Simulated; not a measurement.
# Smallest direct gap on the k points sampled of cubic perovskite TlCdF3 at several levels of theory

No measured value is used here.

| level (code) | value (eV) |
|---|---|
| LDA+SOC | ? |
| BLYP | 4.36 |
| PBE+SOC | 4.08 |
| PBEsol+SOC | 3.97 |
| RPBE | ? |
| r²SCAN+SOC | 4.52 |
| B3LYP (VWN-RPA form) | 5.95 |
| HSE06+SOC | 5.35 |
| PBE0 | 6.23 |
| r²SCAN0 | 6.53 |
| Hartree–Fock | ? |

Problem. Complete the blanks.

Solution. 
- LDA+SOC, value (eV): 3.92
- RPBE, value (eV): 4.41
- Hartree–Fock, value (eV): 11.92

Computed values are for a static lattice. Spin–orbit coupling is included only where a level's name says +SOC; with heavier elements it mostly lowers gaps and can invert bands.  Values are at the measured cell. Cutoffs and k meshes differ between the levels. The program's density-functional and Hartree–Fock values are scalar-relativistic unless marked +SOC, with PAW data made under PBE.
